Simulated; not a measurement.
```
CELL_PARAMETERS angstrom
      4.05397     0.00000     0.00000
      0.00000     5.73216     0.00000
      0.00000     0.00000    29.22436
ATOMIC_POSITIONS crystal
  Zn 0.00000 0.98843 0.99890
  Se 0.50000 0.23431 0.00249
  Zn 0.50000 0.49006 0.07066
  Se 0.00000 0.73883 0.06894
  Zn 0.00000 0.98797 0.13859
  Se 0.50000 0.23792 0.13947
  Zn 0.50000 0.48859 0.20862
  Se 0.00000 0.73864 0.20824
  Zn 0.00000 0.98803 0.27778
  Se 0.50000 0.23806 0.27778
  Zn 0.50000 0.48859 0.34694
  Se 0.00000 0.73864 0.34732
  Zn 0.00000 0.98797 0.41698
  Se 0.50000 0.23792 0.41609
  Zn 0.50000 0.49006 0.48490
  Se 0.00000 0.73883 0.48662
  Zn 0.00000 0.98843 0.55666
  Se 0.50000 0.23431 0.55307
  Hg 0.50000 0.50698 0.62661
  S  0.00000 0.78318 0.62574
  Hg 0.00000 0.01024 0.70179
  S  0.50000 0.28361 0.70262
  Hg 0.50000 0.51145 0.77778
  S  0.00000 0.78496 0.77778
  Hg 0.00000 0.01024 0.85377
  S  0.50000 0.28361 0.85294
  Hg 0.50000 0.50698 0.92896
  S  0.00000 0.78318 0.92982
```

The numbers are results of PBE (plane waves to 420 eV, PAW), not measurements. Scalar-relativistic, without spin–orbit coupling; with elements this heavy it can move edges by tenths of an eV. Its k-point mesh 8×6×1, Fermi–Dirac width 0.01 eV.

Question: This cell holds two materials in layers. Name them, and give its gap.

Answer: A (110) superlattice of 9 layers of ZnSe and 5 of HgS (both in the zinc blende type), in-plane lattice that of ZnSe; the cell holds Zn9Se9Hg5S5 (HgS held in this type, which need not be the stable form).
| Quantity | Result |
|---|---|
| strain of bulk HgS held on this lattice, in plane and along the normal | -4.32 %, then +4.27 % |
| PBE gap of the superlattice over the mesh and listed points off it | 0.22 eV |
